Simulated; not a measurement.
A self-consistent single point of the (001) slab of Pd (cut from a parent of space group no. 194; 4 atoms in the cell) with the unnamed code.

Method of the run: LDA (PW92), default PAW files made with PBE (plane waves; the unnamed code).

```
Pd
1.0
    2.77532     0.00000     0.00000
   -1.38766     2.40350     0.00000
    0.00000     0.00000    20.92250
Pd
4
Direct
  0.66667   0.33333   0.44486
  0.33333   0.66667   0.33457
  0.66667   0.33333   0.66543
  0.33333   0.66667   0.55514
```

Reference input (self-consistent single point, DFT, LDA (PW92), plane waves, default PAW files made with PBE): basis.ecutwfc = 30.9 Ry; kpoints.mp_grid.grid = 12 12 1; hamiltonian.xc = lda; hamiltonian.pseudopotentials = {kind: paw} (the program's default PAW files); magnetization.spin_polarized = true; scf.occupations.method = fermi_dirac; scf.occupations.width = 0.0073 Ry. This run's input differs from it in these lines:

Unnamed-code input:
```diff
@@ -11,3 +11,3 @@
 basis:
-  ecutwfc: 30.9 Ry
+  ecutwfc: 26.1 Ry
 kpoints:
```

Output, abridged:

```
SCF iter   1: F=—  HF=-27381.924899 eV  |F-HF|=—  |Δ(HF+E_count)|=         —  Δρ=6.00e-2 (↑6.00e-2 ↓6.00e-2)  dr2=2.46e1  dr2_m=0.00e0  M=0.000 μB ∫|m|=0.000 μB  β_m=0.30  ethr=3.10e-3  ⟨swp⟩=7.4  Hψ=3436  notcnv=0  defer=1
all-band conjugate gradients solve this SCF's bands
preconditioner: auto → LDOS
spin=Collinear: LDOS preconditioning applied to the charge; magnetization (m = ρ↑ − ρ↓) channel mixes plain (no charge-response kernel on spin).
   [... lines left out ...]
SCF iter  17: F=—  HF=-27376.558025 eV  |F-HF|=—  |Δ(HF+E_count)|=   2.42e-7  Δρ=3.46e-6 (↑3.46e-6 ↓3.46e-6)  dr2=1.95e-7  dr2_m=0.00e0  M=0.000 μB ∫|m|=0.000 μB  β_m=0.52  ethr=1.77e-9  ⟨swp⟩=2.6  Hψ=1522  notcnv=0  defer=23
SCF iter  18: F=-27376.558024 eV  HF=-27376.558025 eV  |F-HF|=6.41e-8  |Δ(HF+E_count)|=   1.03e-8  Δρ=1.75e-6 (↑1.75e-6 ↓1.75e-6)  dr2=7.16e-8  dr2_m=0.00e0  M=0.000 μB ∫|m|=0.000 μB  ethr=1.39e-10  ⟨swp⟩=11.3  Hψ=3279  notcnv=0
SCF 1 converged in 18 iterations: F = -27376.558024 eV  dr2 = 7.16e-8
this state was not tested for a lower state beside it, because too few of the mixer's solves of this state at the end of the SCF gave a reading for the test …
Magnetization: 0.0000 μB (36.0000 up, 36.0000 down)
Absolute magnetization: 0.0000 μB (∫|ρ↑−ρ↓|)
Spin contamination: 0.0000 ħ² per cell (⟨S²⟩ above its minimum at these occupations)
Per-site moments (μB) at R_I (Å): [(0.0, 1.144819145227928), (0.0, 1.144819145227928), (0.0, 1.144819145227928), (0.0, 1.144819145227928)]
Free energy (F): -27376.558024 eV
Internal energy: -27376.274045 eV  (E = F + TS)
E sigma→0 (E₀):  -27376.416035 eV
Entropy (-TS):   -0.283979 eV (-70.995 meV/atom)
Fermi energy:    4.930301 eV
   [... lines left out ...]
  atom   4  Pd     0.00000000     0.00000000    -0.04699407
--- Stress (GPa, compression-positive) ---
       -8.520314       0.000000       0.000000
        0.000000      -8.520314       0.000000
        0.000000       0.000000      -5.165256
  P = ⅓ Tr σ = -7.4020 GPa (-74.020 kbar)
  The stress holds the Pulay correction. Without it, at fixed plane waves, as pw.x and ABINIT print it: P = -8.1578 GPa
```

The run converged in 18 iterations. 

The starting cell comes from a database of computed structures (which also holds hypothetical and non-ambient phases and stackings), without a prior relaxation at this level. The slab is cut from that crystal, which has hexagonal close-packed (ABAB) stacking, whereas ordinary Pd is face-centred cubic. Its faces are unrelaxed. Its lattice was rescaled by up to half a per cent. The cutoff lies below the one recommended for these files.

These are the values that this program gave, and no reference: the run started without moments and stayed non-magnetic, and no magnetic state was tried.
